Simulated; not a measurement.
# Defect reactions in KCl (rock salt)

Each row is products less reactants, the perfect crystal making up the balance. Values in eV.

All numbers come from an electronic-structure code, plane waves with PAW, the program's default PAW set, cutoff 420 eV, 500 eV for r2SCAN. The structures are at rest with PBE, within the held lattices; other levels are single points on them. Neutral cubic defect cells, 12.76 Å on a side, all with as many K atoms as K32Cl31; the other formulas may be reduced to lowest terms; Fermi-Dirac smearing of at most 0.05 eV in the solids, energies taken to zero width. The lattices are those relaxed with PBE, so at other levels the solids can be strained, which adds to the spread. Larger cells are relaxed from a start prepared with the learned potential CHGNet, on a coarser mesh till forces fall under 0.03 eV/Å, which some starts already meet. A dispersion term (D3(BJ), or D4 for r2SCAN) was computed beside these levels and is taken off wherever the name lacks it. The PAW files were made for PBE and serve at the other functionals too. Space groups of crystals are read within 0.01 Å. Static lattices, no vibrational contributions. The structures are the rest points that the relaxations reached, not proven lowest. The vacancy clusters were run only with parallel moments. Electrons in neighbouring vacancies can pair into a singlet of lower energy, which was not tried, so the values hold for the parallel state and not for the ground state. No correction for cell size. [4 V_Cl; V_Cl amid 6 K; 4.5 Å apart] → [8 V_Cl; V_Cl amid 6 K; 4.5 Å apart]; Cl2 (gas); parallel moments; K8Cl7: parallel moments: The state moves with the level: one of the defect cells in this reaction is free of partly filled levels with r2SCAN but metallic or partly filled with PBE. For some rows a cell is symmetric and got no random move, so less symmetric positions weren't tried.

| system | PBE | r2SCAN |
|---|---|---|
| [V_Cl] → [4 V_Cl; V_Cl amid 6 K; 4.5 Å apart]; Cl2 (gas); parallel moments; K32Cl31: parallel moments | 13.16 | [?] |
| [V_Cl] → [2 V_Cl; V_Cl amid 6 K; 4.5 Å apart]; Cl2 (gas); parallel moments; K32Cl31: parallel moments | 4.31 | 4.74 |
| 2 × [2 V_Cl; V_Cl amid 6 K; 4.5 Å apart] → [V_Cl] and [3 V_Cl; V_Cl amid 6 K; 4.5 Å apart]; parallel moments; K32Cl29: parallel moments; K16Cl15: parallel moments | 0.06 | 0.03 |
| [2 V_Cl; V_Cl amid 6 K; 4.5 Å apart] → [3 V_Cl; V_Cl amid 6 K; 4.5 Å apart]; Cl2 (gas); parallel moments; K16Cl15: parallel moments | 4.37 | 4.77 |
| [4 V_Cl; V_Cl amid 6 K; 4.5 Å apart] → [8 V_Cl; V_Cl amid 6 K; 4.5 Å apart]; Cl2 (gas); parallel moments; K8Cl7: parallel moments | 16.94 | 18.69 |

Question: Complete the blanks.

Answer: 
- [V_Cl] → [4 V_Cl; V_Cl amid 6 K; 4.5 Å apart]; Cl2 (gas); parallel moments; K32Cl31: parallel moments, r2SCAN: 14.37
